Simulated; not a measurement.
Starting geometry of a relaxation of a model of amorphous Hf$_{18}$O$_{37}$Na$_{2}$, as a machine-learned potential (CHGNet) left it. It is a model cell: composition and starting density were chosen by hand, and all elements were melted together.

```yaml
crystal:
  lattice:
    - [9.04609, 0.00000, 0.00000]
    - [0.00000, 9.04609, 0.00000]
    - [0.00000, 0.00000, 9.04609]
  atoms:
    - { symbol: Hf, position: [0.54035, 0.31111, 0.98593] }
    - { symbol: Hf, position: [0.94059, 0.21089, 0.51519] }
    - { symbol: Hf, position: [0.40373, 0.64925, 0.77530] }
    - { symbol: Hf, position: [0.98422, 0.76568, 0.94548] }
    - { symbol: Hf, position: [0.86000, 0.82908, 0.55814] }
    - { symbol: Hf, position: [0.10476, 0.55955, 0.46899] }
    - { symbol: Hf, position: [0.20831, 0.86603, 0.28110] }
    - { symbol: Hf, position: [0.55939, 0.99486, 0.43456] }
    - { symbol: Hf, position: [0.17209, 0.37349, 0.87561] }
    - { symbol: Hf, position: [0.63878, 0.91269, 0.84346] }
    - { symbol: Hf, position: [0.32061, 0.30357, 0.58658] }
    - { symbol: Hf, position: [0.32633, 0.53853, 0.17466] }
    - { symbol: Hf, position: [0.78917, 0.52062, 0.73116] }
    - { symbol: Hf, position: [0.20388, 0.95963, 0.64099] }
    - { symbol: Hf, position: [0.87706, 0.43219, 0.09377] }
    - { symbol: Hf, position: [0.81238, 0.06330, 0.17865] }
    - { symbol: Hf, position: [0.17699, 0.21962, 0.24567] }
    - { symbol: Hf, position: [0.62723, 0.72604, 0.18392] }
    - { symbol: O, position: [0.83731, 0.64968, 0.12248] }
    - { symbol: O, position: [0.48828, 0.19810, 0.49740] }
    - { symbol: O, position: [0.97088, 0.02000, 0.62751] }
    - { symbol: O, position: [0.02078, 0.04881, 0.25843] }
    - { symbol: O, position: [0.17329, 0.16271, 0.47642] }
    - { symbol: O, position: [0.13894, 0.62879, 0.26087] }
    - { symbol: O, position: [0.32650, 0.31792, 0.07599] }
    - { symbol: O, position: [0.97766, 0.36729, 0.33051] }
    - { symbol: O, position: [0.12040, 0.80470, 0.77572] }
    - { symbol: O, position: [0.77267, 0.11061, 0.40076] }
    - { symbol: O, position: [0.79571, 0.33025, 0.62395] }
    - { symbol: O, position: [0.40144, 0.74016, 0.23522] }
    - { symbol: O, position: [0.28934, 0.57346, 0.59897] }
    - { symbol: O, position: [0.73222, 0.26262, 0.13737] }
    - { symbol: O, position: [0.56735, 0.10827, 0.92194] }
    - { symbol: O, position: [0.98323, 0.52449, 0.89969] }
    - { symbol: O, position: [0.24042, 0.15302, 0.76008] }
    - { symbol: O, position: [0.70998, 0.78708, 0.39513] }
    - { symbol: O, position: [0.61715, 0.95817, 0.20706] }
    - { symbol: O, position: [0.59047, 0.59063, 0.67926] }
    - { symbol: O, position: [0.35393, 0.91369, 0.47490] }
    - { symbol: O, position: [0.09788, 0.37872, 0.65372] }
    - { symbol: O, position: [0.66600, 0.94941, 0.62632] }
    - { symbol: O, position: [0.56243, 0.74115, 0.96434] }
    - { symbol: O, position: [0.81736, 0.75829, 0.77272] }
    - { symbol: O, position: [0.55183, 0.50015, 0.17894] }
    - { symbol: O, position: [0.08436, 0.80706, 0.47112] }
    - { symbol: O, position: [0.13498, 0.85081, 0.07203] }
    - { symbol: O, position: [0.40765, 0.37695, 0.80130] }
    - { symbol: O, position: [0.28067, 0.40052, 0.36234] }
    - { symbol: O, position: [0.04710, 0.28337, 0.04458] }
    - { symbol: O, position: [0.90541, 0.60309, 0.55117] }
    - { symbol: O, position: [0.27162, 0.57107, 0.95422] }
    - { symbol: O, position: [0.71782, 0.42822, 0.92358] }
    - { symbol: O, position: [0.31402, 0.05614, 0.21774] }
    - { symbol: O, position: [0.83224, 0.94014, 0.98689] }
    - { symbol: O, position: [0.40648, 0.87009, 0.76505] }
    - { symbol: Na, position: [0.31900, 0.00434, 0.96974] }
    - { symbol: Na, position: [0.64404, 0.37848, 0.40832] }
```

Level of theory: PBE, scalar-relativistic without spin-orbit coupling (plane waves to 420 eV, PAW). Sampling: the zone centre alone; Fermi-Dirac width 0.02 eV; no spin polarisation. The cell may change its shape at fixed volume.

Cut-offs for bonds: Hf-Hf 3.34 Å, Hf-O 2.74 Å, Hf-Na 3.50 Å, O-O 1.58 Å, O-Na 2.78 Å, Na-Na 3.65 Å. Two cations that share two anions don't count as bonded, nor two that share one unless they lie closer than Hf-Hf 3.25 Å, Hf-Na 3.40 Å, Na-Na 3.55 Å.

Q: What does the relaxation do?

A: The energy falls by 23 meV/atom in 24 steps, and the largest force component goes from 0.51 to 0.006 eV/Å. Self-consistency was reached. Stress components of up to 0.8 GPa stay. Mean coordination at one set of cut-offs (metal atoms count anions alone where O, N, F or Cl are present): Hf 6.28 to 6.39, O 3.30 to 3.38, Na 4.50 to 5.00.

Q: Which 12 atoms move most, and how (Å, apart from the cell's own change and a common shift)?

A: 
```json
[
 {"atom": "O27", "dx": "-0.38", "dy": "0.16", "dz": "-0.08"},
 {"atom": "O22", "dx": "-0.20", "dy": "0.35", "dz": "0.02"},
 {"atom": "O38", "dx": "-0.18", "dy": "-0.30", "dz": "-0.11"},
 {"atom": "O35", "dx": "-0.09", "dy": "-0.14", "dz": "0.34"},
 {"atom": "Na56", "dx": "0.18", "dy": "-0.16", "dz": "0.26"},
 {"atom": "Hf11", "dx": "0.12", "dy": "0.24", "dz": "-0.14"},
 {"atom": "Hf16", "dx": "-0.26", "dy": "0.09", "dz": "-0.10"},
 {"atom": "O29", "dx": "0.10", "dy": "0.06", "dz": "-0.24"},
 {"atom": "O53", "dx": "0.07", "dy": "-0.08", "dz": "0.22"},
 {"atom": "O28", "dx": "-0.19", "dy": "0.08", "dz": "-0.11"},
 {"atom": "Hf2", "dx": "0.09", "dy": "0.02", "dz": "-0.21"},
 {"atom": "O21", "dx": "0.05", "dy": "0.14", "dz": "-0.18"}
]
```
